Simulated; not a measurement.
Start from InSb in the zinc blende structure (space group F-43m, No. 216; a = 6.5559 Å). Axes: x, y, z lie along the cube axes.

Calculations: r2SCAN, spin-orbit coupling left out.

Base values:

* **Valley order**: Γ 0.02 eV; L along ⟨111⟩ 0.77 eV; a point along ⟨100⟩, about 0.8 Å⁻¹ from Γ 1.48 eV
* **Pressure**: 0.0 GPa

One thing is altered: tensile biaxial strain of 1.04 % in the plane normal to [111], as in epitaxy on a mismatched substrate; the out-of-plane cell vector and the atoms relax.

Task: What does the calculation give for the valley order after the change?

Result: The valley order (the lowest conduction-band minima on the path, energy above the VBM, named in the base's zone) changes from Γ 0.02 eV; L along ⟨111⟩ 0.77 eV; a point along ⟨100⟩, about 0.8 Å⁻¹ from Γ 1.48 eV to Γ 0.04 eV; L along [111] 0.57 eV; L along [1-1-1] 0.75 eV; a point along [001], about 0.8 Å⁻¹ from Γ 1.44 eV. The rise at Γ is no widening of the normal gap: the s-like level has dropped below the p-like ones there, so the level at 0.04 eV is p-like, and the VBM has moved off Γ.

Task: Predict the new pressure.

Result: The pressure (mean of the normal stresses, compression positive) goes from zero to -0.6 GPa.

Task: Estimate the effect on the energy relative to the base.

Result: The energy goes up by 2.1 meV/atom.

With Sb present, leaving out spin-orbit coupling can change the band edges. No phonon test of stability was made. All final runs are without spin polarisation. The energies of the Γ valley above the VBM are smaller than the smearing width of 0.05 eV.
